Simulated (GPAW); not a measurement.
A self-consistent single point of a single layer of MoTe₂ (P-6m2, 3 atoms in the cell, vacuum along c) with GPAW.

Method of the run: PBEsol, GPAW PAW datasets PBEsol (made by gpaw-setup) (plane waves; GPAW 25.7.0).

```xyz
3
Lattice="3.5172 0.0000 0.0000 -1.7586 3.0459 0.0000 0.0000 0.0000 17.3120" Properties=species:S:1:pos:R:3 pbc="T T T"
Te     0.0000     2.0306    15.5438
Te     0.0000     2.0306     1.7682
Mo     0.0000     0.0000     0.0000
```

Reference input (self-consistent single point, DFT LDA (Perdew-Wang 92), plane waves, GPAW PAW datasets LDA (gpaw-data 1.0.1)): mode = pw; ecut = 550 eV; xc = LDA; kpts = 6 6 1; mesh shift (steps) = 0 0 0; occupations.name = fermi-dirac; occupations.width = 0 eV; nbands = -8; convergence.density = 1e-05 e/electron; convergence.energy = 1e-05 eV/electron; convergence.bands = -6; symmetry.symmorphic = false. This run's input differs from it in these lines:

```diff
@@ -14,3 +14,3 @@
 calc = GPAW(mode={'name': 'pw', 'ecut': 550},
-            xc='LDA',
+            xc='PBEsol',
             kpts={'size': (6, 6, 1), 'gamma': True},
```

Its files differ too (potentials: GPAW PAW datasets PBEsol (made by gpaw-setup)).

Output, abridged:

```
     iter     time        total  log10-change:
                         energy   eigst   dens
iter:   1 --:--:--   -20.799267   +0.49
iter:   2 --:--:--   -20.671734   -0.55  -1.17
iter:   3 --:--:--   -20.325471   -1.29  -1.19
iter:   4 --:--:--   -20.151764   -1.63  -1.28
iter:   5 --:--:--   -20.194682   -1.52  -1.47
   [... 2 lines left out ...]
iter:   8 --:--:--   -20.106339   -3.88  -2.54
iter:   9 --:--:--   -20.105575   -3.55  -2.56
iter:  10 --:--:--   -20.105133   -3.86  -2.48
iter:  11 --:--:--   -20.105012   -4.61  -2.86
iter:  12 --:--:--   -20.105036c  -5.09  -2.87
iter:  13 --:--:--   -20.104872c  -4.30  -2.81
   [... lines left out ...]
iter:  20 --:--:--   -20.104604c  -5.61  -3.25
iter:  21 --:--:--   -20.104600c  -6.39  -3.64
iter:  22 --:--:--   -20.104597c  -6.56  -3.76
iter:  23 --:--:--   -20.104597c  -6.73  -4.00
iter:  24 --:--:--   -20.104596c  -6.86  -4.11
iter:  25 --:--:--   -20.104595c  -7.50c -4.36
iter:  26 --:--:--   -20.104595c  -8.13c -4.45
iter:  27 --:--:--   -20.104595c  -8.26c -4.50
iter:  28 --:--:--   -20.104595c  -8.76c -4.65
iter:  29 --:--:--   -20.104595c  -9.34c -4.69
iter:  30 --:--:--   -20.104595c  -8.26c -4.75
iter:  31 --:--:--   -20.104595c  -8.85c -4.91
iter:  32 --:--:--   -20.104595c  -8.60c -5.03c
Converged after 32 iterations.

Dipole moment: (-5.827774, 3.364667, 0.000000) |e|*Ang

Energy contributions relative to reference atoms: (reference = -479498.528391)

Kinetic:         +8.770777
Potential:      -12.208215
External:        +0.000000
XC:             -16.544436
Entropy (-ST):   +0.000000
Local:           -0.122721
SIC:             +0.000000
--------------------------
Free energy:    -20.104595
Extrapolated:   -20.104595

Showing only first 2 kpts
 Kpt  Band  Eigenvalues  Occupancy
  0    11     -0.75364    2.00000
  0    12     -0.25802    2.00000
  0    13      3.38937    0.00000
  0    14      3.38939    0.00000

  1    11     -0.59622    2.00000
  1    12     -0.36227    2.00000
  1    13      2.26638    0.00000
  1    14      2.46707    0.00000

Fermi level: 0.69346

Gap: 1.092 eV
Transition (v -> c):
   [... lines left out ...]
No difference between direct/indirect transitions
Energy (eV): -20.104595

Forces in eV/Ang:
  0 Te    0.00000   -0.00000   -0.28292
  1 Te    0.00000   -0.00000    0.28292
  2 Mo    0.00000    0.00000    0.00000

Stress tensor:
     0.002034     0.000000     0.000000
     0.000000     0.002034     0.000000
     0.000000     0.000000    -0.005282
Stress (GPa, Voigt): [ 0.3259  0.3259 -0.8463  0.      0.      0.    ]
```

The run converged in 32 iterations. GPAW prints stress with tension positive. Stress and pressure are averaged over the whole cell, vacuum included, so their size depends on the cell height. The in-plane dipole moment in the log depends on the choice of cell and isn't a property of the periodic layer. Against the reference run the pressure goes from -0.77 to 0.06 GPa, the largest force goes from 0.003 to 0.283 eV/Å and the gap on the mesh moves little (1.089 to 1.092 eV).

The starting cell comes from a database of computed structures (which also holds hypothetical and non-ambient phases and stackings), without a prior relaxation at this level. Its lattice was rescaled by a random factor within 2.5 % of one. Spin-orbit coupling is off.

Cost on one core of a shared machine: roughly 40 s.
